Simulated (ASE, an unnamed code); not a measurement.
One thermal frame of SrTe (rock salt), cell Sr32Te32, begun in the crystal structure [in the CHGNet run: it stayed crystalline; mean temperature 303 K (target 300 K); density 4.61 g/cm³, volume +5 % from the start crystal's], 300 K, computed in the unnamed code (plane waves, PAW) at several levels on the same positions and k-sampling (Γ only); no spin polarisation or spin-orbit coupling.

The frame comes from MD with CHGNet (ASE). The base level is PBE, large-core Te (cutoff 420 eV), whose static pressure on this k-sampling is 0.2 GPa. On the run's last frame a denser k-mesh moved the forces by 0.029 eV/Å rms, the static pressure by -0.31 GPa and the free energy by -32 meV/atom, which is about how far such values are converged. CHGNet's forces on these frames are only 0.60 times the DFT ones, so the atoms are displaced more than DFT's own dynamics would at this temperature. That check is the base level's. Differences between levels on one k-sampling err less than the absolute values. The r2SCAN run treats more of Te's electrons as valence than the base does, so its differences from the base hold the change of core as well as that of functional. Cutoffs of the other levels: 500 eV for r2SCAN, the files' default (420 eV for most) otherwise. Volume per atom 38.79 Å³.

| level | static pressure less the base's (GPa) | rms force change from the base (eV/Å) | gap at the supercell's Γ (eV) | cost |
|---|---|---|---|---|
| PBE, large-core Te | 0 | 0 | 1.74 | (base) |
| r2SCAN | -0.2 | … | … | very roughly 2.8 core-minutes |

**Question.** Some entries are withheld; supply them.

**Answer.** 
- r2SCAN, rms force change from the base (eV/Å): 0.04
- r2SCAN, gap at the supercell's Γ (eV): 2.14

The unnamed code is a program for electronic structure.
